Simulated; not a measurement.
## CaScO2F (model structure, started from the SrVO2H type, P4/mmm, No. 123, 5 atoms in the cell)

Method: dielectric-dependent PBEsol hybrid (PAW).

Numerical settings: plane-wave cutoff 460 eV, 6×6×6 k mesh, Fermi–Dirac smearing 0.01 eV, exact-exchange fraction 0.249 as found, scalar-relativistic PAW data made under PBE.

Cell (relaxed with PBEsol):

CaScFO2 is modelled in the tetragonal space group P4/mmm (No. 123), Pearson symbol tP5. Conventional cell: a = b = 4.061 Å, c = 3.959 Å, α = β = γ = 90.00°. Ca on 1d sees 8 O at 2.835 Å and 4 F at 2.871 Å (cuboctahedral). Sc on 1a is coordinated by 2 F at 1.979 Å and 4 O at 2.030 Å (octahedral). O on 2f is surrounded by 2 Sc at 2.030 Å and 4 Ca at 2.835 Å (octahedral). F on 1b is surrounded by 2 Sc at 1.979 Å and 4 Ca at 2.871 Å (octahedral). (Neighbours: up to the widest gap in distance over summed covalent radii, below 1.35, at either atom; cation-cation and far metal-metal contacts left out.)

- band gap: 4.93 eV (on the SCF k mesh) (indirect)
- smallest direct gap on the k points sampled: 5.47 eV

Note: the relaxation could raise the start's symmetry but not lower it, so the cell can be a saddle point; cell and atoms aren't relaxed at this level (pressure -2.0 GPa).

Computed values are for the static lattice.

Cost on a shared machine: about 3 core-minutes (a rough figure).

A model structure was made by putting elements into a prototype or built by hand; it is no filed structure, need not be a known phase, and can be a saddle point held by its symmetry.
